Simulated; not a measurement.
# A computed series for VPbO3: pressure series

Base system: VPbO3 in the cubic perovskite structure (space group Pm-3m, No. 221; a = 3.845 Å; a cell from a computed database, its experimental status unchecked).

Cell and atoms are relaxed at each pressure.

All numbers come from PBEsol, scalar-relativistic without spin-orbit coupling.

| variant | density | shortest interatomic distance |
|---|---|---|
| base | 8.94 g/cm³ | 1.922 Å |
| pressure −2 GPa | 8.86 g/cm³ | 1.929 Å |
| pressure −1 GPa | 8.90 g/cm³ | 1.926 Å |
| pressure 0.3 GPa | 8.96 g/cm³ | 1.921 Å |
| pressure 0.7 GPa | 8.97 g/cm³ | 1.920 Å |
| pressure 1.5 GPa | 9.01 g/cm³ | 1.918 Å |
| pressure 3 GPa | 9.07 g/cm³ | 1.913 Å |
| pressure 5 GPa | 9.15 g/cm³ | 1.908 Å |
| pressure 7.5 GPa | 9.25 g/cm³ | 1.901 Å |
| pressure 10 GPa | 9.35 g/cm³ | 1.894 Å |

Load acts through the strain it causes; cell and atoms are relaxed under it. Stability against distortions was not tested. Competing high-pressure phases were not computed. Seeded moments were not kept for the base. No Hubbard U is applied, and correlation can decide whether such a compound is a metal. All final runs are without spin polarisation. An odd electron count without spin: VPbO3. Many cubic perovskites are stable only at high temperature; tilts and polar distortions were not tested.
